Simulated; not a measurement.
SrTiO₃ under load (space group Cmmm), PBEsol with spin-orbit coupling, rigid bands. Condition of this run: uniaxial stress along [110] of 1 GPa (compression positive) (the target of the relaxation). Band gap 1.83 eV, N_c = 4.80e19 cm⁻³ and N_v = 2.10e20 cm⁻³ at 300 K, conductivity masses along y (a = (3.89, -0.01, 0.00) Å; b = (-0.01, 3.89, 0.00) Å; c = (0.00, 0.00, 3.89) Å) of 0.672 mₑ (electrons) and 1.80 mₑ (holes). Take k_BT = 0.02585 eV.

Task: Find the intrinsic carrier density and the intrinsic Fermi level.

Result: n_i = √(N_c N_v) exp(−E_g/2k_BT) = 1.00e20 × exp(−35.39) = 4.3e4 cm⁻³. The level lies (k_BT/2) ln(N_v/N_c) = 19 meV from mid-gap (positive towards the conduction band). Each 0.1 eV added to the gap lowers n_i by a factor of 6.9.

Task: What built-in voltage has an abrupt junction with N_A = 1e16 and N_D = 1e17 cm⁻³, all dopants ionised?

Result: V_bi = E_g/e − (k_BT/e) ln(N_c N_v/(N_A N_D)) = 1.83 − 0.02585 × 16.13 = 1.41 V, for the computed gap.

Task: A film of it is 8 nm thick, with its normal along the direction named. Estimate the confinement energies in an infinite well.

Result: ħ²π²/(2m t²) = 0.376 eV·nm²/(m/mₑ × t²) gives 8.74 meV for electrons and 3.26 meV for holes, so the gap would widen to about 1.84 eV. Finite barriers and nonparabolic bands lower this, and with several valleys or bands the heaviest mass along the normal sets the lowest level, not this average.

Rigid bands with the computed gap; masses take one relaxation time for all states.
